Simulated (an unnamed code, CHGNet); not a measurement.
For CsCl-type PdIn, the machine-learned potential CHGNet-r²SCAN (trained on r²SCAN data) gives:

lattice constant a: 3.271 Å
formation enthalpy: -0.543 eV/atom

Q: What does r²SCANh (unnamed code, PAW) give for the same quantities?

A: 
- lattice constant a: 3.259 Å (falls by 0.4 %)
- formation enthalpy: -0.667 eV/atom (moves by -0.124 eV/atom)

Changes are worked out from the printed values.

Unless a cell is named, each level is at its own relaxed cell (CHGNet-r²SCAN 17.50, r²SCANh 17.31 Å³/atom).

Levels without +SOC leave out spin–orbit coupling, which shifts energies and cells of such heavy elements.

The crystal itself was run without spin with r²SCANh; a magnetic state was not tried in these runs.

The unnamed code's density-functional and Hartree–Fock values are scalar-relativistic unless marked +SOC, with PAW data made under PBE.
